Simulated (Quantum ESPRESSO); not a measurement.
Output of a Quantum ESPRESSO run (abridged):

```
     G-vector sticks info
     --------------------
     sticks:   dense  smooth     PW     G-vecs:    dense   smooth      PW
     Sum         913     745    211                27129    19419    3087

     bravais-lattice index     =            4
     lattice parameter (alat)  =       8.1430  a.u.
     unit-cell volume          =     567.7649 (a.u.)^3
     number of atoms/cell      =            4
     number of atomic types    =            4
     number of electrons       =        18.00
     number of Kohn-Sham states=           11
     kinetic-energy cutoff     =      40.0000  Ry
     charge density cutoff     =     200.0000  Ry
     scf convergence threshold =      1.0E-10
     mixing beta               =       0.7000
     number of iterations used =            8  plain     mixing
     Exchange-correlation=  SLA  PZ   NOGX NOGC
                           (   1   1   0   0   0   0   0)

     crystal axes: (cart. coord. in units of alat)
               a(1) = (   1.000000   0.000000   0.000000 )
               a(2) = (  -0.500000   0.866025   0.000000 )
               a(3) = (   0.000000   0.000000   1.214183 )

     reciprocal axes: (cart. coord. in units 2 pi/alat)
               b(1) = (  1.000000  0.577350 -0.000000 )
               b(2) = (  0.000000  1.154701  0.000000 )
               b(3) = (  0.000000 -0.000000  0.823599 )

     ./ba_lda_v1.uspp.F.UPF
     Pseudo is Ultrasoft + core correction, Zval = 10.0
     Using radial grid of  907 points,  7 beta functions with:
     Q(r) pseudized with  6 coefficients,  rinner =    1.700   1.700   1.700
                                                       1.700   1.700   1.700
                                                       1.700

     ./al_lda_v1.uspp.F.UPF
     Pseudo is Ultrasoft + core correction, Zval =  3.0
     Using radial grid of  893 points,  3 beta functions with:
     Q(r) pseudized with  8 coefficients,  rinner =    0.900   0.900   0.900
                                                       0.900   0.900

     ./si_lda_v1.uspp.F.UPF
     Pseudo is Ultrasoft + core correction, Zval =  4.0
     Using radial grid of  899 points,  6 beta functions with:
     Q(r) pseudized with  8 coefficients,  rinner =    0.900   0.900   0.900
                                                       0.900   0.900

     ./h_lda_v1.4.uspp.F.UPF
     Pseudo is Ultrasoft, Zval =  1.0
     Using radial grid of  615 points,  2 beta functions with:
     Q(r) pseudized with  8 coefficients,  rinner =    0.700

     atomic species   valence    mass     pseudopotential
     Ba               10.00   137.32700     Ba( 1.00)
     Al                3.00    26.98150     Al( 1.00)
     Si                4.00    28.08500     Si( 1.00)
     H                 1.00     1.00800     H ( 1.00)

      6 Sym. Ops. (no inversion) found

   Cartesian axes

     site n.     atom                  positions (alat units)
         1        Ba     tau(   1) = (   0.0000000   0.0000000   0.0005342  )
         2        Al     tau(   2) = (   0.5000000   0.2886751   0.5648989  )
         3        Si     tau(   3) = (  -0.0000000   0.5773503   0.6584639  )
         4        H      tau(   4) = (   0.5000000   0.2886751   0.1638055  )

     number of k points=    27
                       cart. coord. in units 2pi/alat
        k(    1) = (   0.0000000   0.0000000   0.0000000), wk =   0.0111111
        k(    2) = (   0.0000000   0.0000000   0.1647197), wk =   0.0222222
        k(    3) = (   0.0000000   0.0000000   0.3294395), wk =   0.0222222
   [... 24 lines left out ...]

     Dense  grid:    27129 G-vectors     FFT dimensions: (  40,  40,  45)

     Smooth grid:    19419 G-vectors     FFT dimensions: (  36,  36,  40)

     Initial potential from superposition of free atoms

     starting charge      17.9845, renormalised to      18.0000

     negative rho (up, down):  9.908E-02 0.000E+00

     Self-consistent Calculation

     iteration #  1     ecut=    40.00 Ry     beta= 0.70
     Davidson diagonalization with overlap
     ethr =  1.00E-02,  avg # of iterations =  2.2

     Threshold (ethr) on eigenvalues was too large:
     Diagonalizing with lowered threshold

     Davidson diagonalization with overlap
     ethr =  7.11E-04,  avg # of iterations =  1.3

     negative rho (up, down):  9.304E-02 0.000E+00

     total energy              =     -87.88942340 Ry
     estimated scf accuracy    <       0.13011641 Ry

     iteration #  2     ecut=    40.00 Ry     beta= 0.70
     Davidson diagonalization with overlap
     ethr =  7.23E-04,  avg # of iterations =  2.0

     negative rho (up, down):  9.150E-02 0.000E+00

     total energy              =     -87.91249171 Ry
     estimated scf accuracy    <       0.01166579 Ry

     iteration #  3     ecut=    40.00 Ry     beta= 0.70
     Davidson diagonalization with overlap
     ethr =  6.48E-05,  avg # of iterations =  4.5

     negative rho (up, down):  9.074E-02 0.000E+00

     total energy              =     -87.91514543 Ry
     estimated scf accuracy    <       0.00131925 Ry

   [... 5 blocks of this kind left out ...]

     iteration #  9     ecut=    40.00 Ry     beta= 0.70
     Davidson diagonalization with overlap
     ethr =  7.13E-12,  avg # of iterations =  3.0

     negative rho (up, down):  9.015E-02 0.000E+00

     total energy              =     -87.91542730 Ry
     estimated scf accuracy    <          1.6E-10 Ry

     iteration # 10     ecut=    40.00 Ry     beta= 0.70
     Davidson diagonalization with overlap
     ethr =  8.65E-13,  avg # of iterations =  2.2

     negative rho (up, down):  9.015E-02 0.000E+00

     End of self-consistent calculation

          k = 0.0000 0.0000 0.0000 (  2425 PWs)   bands (ev):

   -20.4614  -5.8116  -5.4182  -5.4182  -1.9587   2.7774   6.0182   6.3372
     6.3372   8.1014   9.8943

          k = 0.0000 0.0000 0.1647 (  2414 PWs)   bands (ev):

   -20.4604  -5.9051  -5.4154  -5.4154  -1.6849   2.4193   6.2653   6.4382
     6.4382   8.2549   9.2527

   [... 25 blocks of this kind left out ...]

     highest occupied, lowest unoccupied level (ev):     6.7145    7.5070

!    total energy              =     -87.91542730 Ry
     estimated scf accuracy    <          5.5E-12 Ry

     The total energy is the sum of the following terms:
     one-electron contribution =      -0.57036626 Ry
     hartree contribution      =       7.41268202 Ry
     xc contribution           =     -36.94163619 Ry
     ewald contribution        =     -57.81610686 Ry

     convergence has been achieved in  10 iterations

     negative rho (up, down):  9.015E-02 0.000E+00

     Forces acting on atoms (cartesian axes, Ry/au):

     atom    1 type  1   force =     0.00000000   -0.00000000    0.00096767
     atom    2 type  2   force =     0.00000000    0.00000000    0.00279467
     atom    3 type  3   force =     0.00000000   -0.00000000    0.00096513
     atom    4 type  4   force =     0.00000000    0.00000000   -0.00472747

     Total force =     0.005659     Total SCF correction =     0.000004

     negative rho (up, down):  9.015E-02 0.000E+00
          total   stress  (Ry/bohr**3)                   (kbar)     P=      -26.13
  -0.00017188  -0.00000000   0.00000000          -25.28       -0.00        0.00
  -0.00000000  -0.00017188   0.00000000           -0.00      -25.28        0.00
   0.00000000  -0.00000000  -0.00018909            0.00       -0.00      -27.82

   JOB DONE.
```

Q: Write an input that gives this output.

A: Other spellings and defaults could give the same log, and not every line can be read from it. The input that was run (DFT, LDA (PZ), plane waves, GBRV 1.5 ultrasoft (LDA) pseudopotentials):

```fortran
&control
  calculation = 'scf'
  prefix = 'scf'
  outdir = './work'
  pseudo_dir = './'
  tprnfor = .true.
  tstress = .true.
/
&system
  ibrav = 4
  celldm(1) = 8.1430015380
  celldm(3) = 1.214183499845
  nat = 4
  ntyp = 4
  ecutwfc = 40
  ecutrho = 200
  occupations = 'fixed'
  nbnd = 11
/
&electrons
  conv_thr = 1.0d-10
/
ATOMIC_SPECIES
Ba   137.3270  ba_lda_v1.uspp.F.UPF
Al    26.9815  al_lda_v1.uspp.F.UPF
Si    28.0850  si_lda_v1.uspp.F.UPF
H      1.0080  h_lda_v1.4.uspp.F.UPF
ATOMIC_POSITIONS crystal
Ba    0.0000000000    0.0000000000    0.0004400000
Al    0.6666666667    0.3333333333    0.4652500000
Si    0.3333333333    0.6666666667    0.5423100000
H     0.6666666667    0.3333333333    0.1349100000
K_POINTS automatic
6 6 5  0 0 0
```

The starting cell comes from a database of computed structures (which also holds hypothetical and non-ambient phases and stackings), without a prior relaxation at this level. Its lattice was rescaled by a random factor within 2.5 % of one.
